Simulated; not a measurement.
The reference is Ni3Pb2S2 (space group R-3m, No. 166; a = 5.5572 Å, c = 13.5082 Å (hexagonal axes); non-magnetic).

Level of theory: DFT with PBEsol, PAW potentials and a 420 eV plane-wave cutoff, scalar-relativistic without spin-orbit coupling.

Before the change:

- Volume per atom = 17.20 Å³
- Band gap = zero

Now apply this change: the Ni moments start antiparallel in a 14-atom cell (cell doubled with q = (1/2, 1/2, 1/2) in the reciprocal basis of the base), and the cell is relaxed again.

Starting cell:

```
Ni3Pb2S2
1.0
   -5.55725     0.00000     0.00000
   -2.77862    -4.81272     0.00000
   -2.77862    -1.60424     9.00545
Ni Pb S
6 4 4
Cartesian
 -5.55725  -1.60424   2.25136
 -5.55725  -4.81272   6.75409
 -6.94656  -4.01060   2.25136
 -4.16794  -2.40636   6.75409
 -4.16794  -4.01060   2.25136
 -6.94656  -2.40636   6.75409
 -8.33587  -4.81272   6.75409
 -2.77862  -1.60424   2.25136
  0.00000   0.00000   0.00000
 -5.55725  -3.20848   4.50273
 -5.55725  -3.20848   0.80267
 -2.77862  -1.60424   5.30540
 -8.33587  -4.81272   3.70005
 -5.55725  -3.20848   8.20278
```

The run starts spin-polarised.

What happens to the volume per atom, energy relative to the base and band gap?

The volume per atom stays 17.20 Å³; the energy stays essentially unchanged (to 0.01 eV only: unlike meshes or grids); the band gap remains zero.

With Pb present, leaving out spin-orbit coupling can change the band edges. No phonon test of stability was made. The starting moments died away in both runs, so both end in the same non-magnetic state, and the final runs are not spin-polarised; another magnetic solution may exist. The zero gap is that of a metal: the filled and empty bands overlap by about 0.2 eV.
